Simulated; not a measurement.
Starting structure for germanium (100): free slab of 32 atomic planes, H on every dangling bond of both faces.

```xyz
68
Lattice="8.1459 0.0000 0.0000 0.0000 4.0729 0.0000 0.0000 0.0000 64.0000" Properties=species:S:1:pos:R:3 pbc="T T T"
Ge     1.2480     0.0000     9.6800
Ge     6.8979     0.0000     9.6800
Ge     2.0365     2.0365    11.1200
Ge     6.1094     2.0365    11.1200
Ge     4.0729     2.0365    12.5600
Ge     0.0000     2.0365    12.5600
Ge     4.0729     0.0000    14.0000
Ge     0.0000     0.0000    14.0000
Ge     6.1094     0.0000    15.4400
Ge     2.0365     0.0000    15.4400
Ge     6.1094     2.0365    16.8800
Ge     2.0365     2.0365    16.8800
Ge     0.0000     2.0365    18.3200
Ge     4.0729     2.0365    18.3200
Ge     0.0000     0.0000    19.7600
Ge     4.0729     0.0000    19.7600
Ge     2.0365     0.0000    21.2000
Ge     6.1094     0.0000    21.2000
Ge     2.0365     2.0365    22.6400
Ge     6.1094     2.0365    22.6400
Ge     4.0729     2.0365    24.0800
Ge     0.0000     2.0365    24.0800
Ge     4.0729     0.0000    25.5200
Ge     0.0000     0.0000    25.5200
Ge     6.1094     0.0000    26.9600
Ge     2.0365     0.0000    26.9600
Ge     6.1094     2.0365    28.4000
Ge     2.0365     2.0365    28.4000
Ge     0.0000     2.0365    29.8400
Ge     4.0729     2.0365    29.8400
Ge     0.0000     0.0000    31.2800
Ge     4.0729     0.0000    31.2800
Ge     2.0365     0.0000    32.7200
Ge     6.1094     0.0000    32.7200
Ge     2.0365     2.0365    34.1600
Ge     6.1094     2.0365    34.1600
Ge     4.0729     2.0365    35.6000
Ge     0.0000     2.0365    35.6000
Ge     4.0729     0.0000    37.0400
Ge     0.0000     0.0000    37.0400
Ge     6.1094     0.0000    38.4800
Ge     2.0365     0.0000    38.4800
Ge     6.1094     2.0365    39.9200
Ge     2.0365     2.0365    39.9200
Ge     0.0000     2.0365    41.3600
Ge     4.0729     2.0365    41.3600
Ge     0.0000     0.0000    42.8000
Ge     4.0729     0.0000    42.8000
Ge     2.0365     0.0000    44.2400
Ge     6.1094     0.0000    44.2400
Ge     2.0365     2.0365    45.6800
Ge     6.1094     2.0365    45.6800
Ge     4.0729     2.0365    47.1200
Ge     0.0000     2.0365    47.1200
Ge     4.0729     0.0000    48.5600
Ge     0.0000     0.0000    48.5600
Ge     6.1094     0.0000    50.0000
Ge     2.0365     0.0000    50.0000
Ge     6.1094     2.0365    51.4400
Ge     2.0365     2.0365    51.4400
Ge     0.0000     2.0365    52.8800
Ge     4.0729     2.0365    52.8800
Ge     0.7885     0.0000    54.3200
Ge     3.2845     0.0000    54.3200
H      1.6816     0.0000     8.1711
H      6.4642     0.0000     8.1711
H      0.3548     0.0000    55.8289
H      3.7181     0.0000    55.8289
```

Computed with PBE (plane waves to 420 eV, PAW).

Slab: 68 atoms, 47.7 Å thick at the start with caps and adatoms; k 4x7x1, smearing 0.025 eV, dipole-corrected; all atoms relaxed; held to the start's symmetry, so lower structures may exist; no spin (no spin-polarised run to compare, though such a face may carry moments), no spin-orbit, no U.

### Question
Which atoms move most when this structure relaxes, how far, and what energy is gained?

### Answer
the energy falls by 0.81 eV. Moves over a fifth of the largest (Å, atoms counted from 1):

```
atom     Δx    Δy     Δz
----  -----  ----  -----
H65    0.11  0.00   0.24
H66   -0.11  0.00   0.24
H67   -0.11  0.00  -0.24
H68    0.11  0.00  -0.24
Ge1    0.01  0.00   0.19
Ge2   -0.01  0.00   0.19
Ge63  -0.01  0.00  -0.19
Ge64   0.01  0.00  -0.19
Ge6    0.00  0.00   0.17
Ge60   0.00  0.00  -0.17
Ge3   -0.13  0.00   0.02
Ge4    0.13  0.00   0.02
Ge5    0.00  0.00  -0.13
Ge59   0.00  0.00   0.13
Ge61   0.13  0.00  -0.02
Ge62  -0.13  0.00  -0.02
Ge8    0.00  0.00   0.12
Ge58   0.00  0.00  -0.12
Ge7    0.00  0.00  -0.09
Ge57   0.00  0.00   0.09
```

Path of the relaxation:

| step | E − E_final (eV) | largest force component (eV/Å) |
|---|---|---|
| 1 | 0.808 | 1.090 |
| 2 | 0.152 | 0.675 |
| 3 | 0.008 | 0.107 |
| 4 | 0.001 | 0.031 |
| 5 | 0.000 | 0.005 |
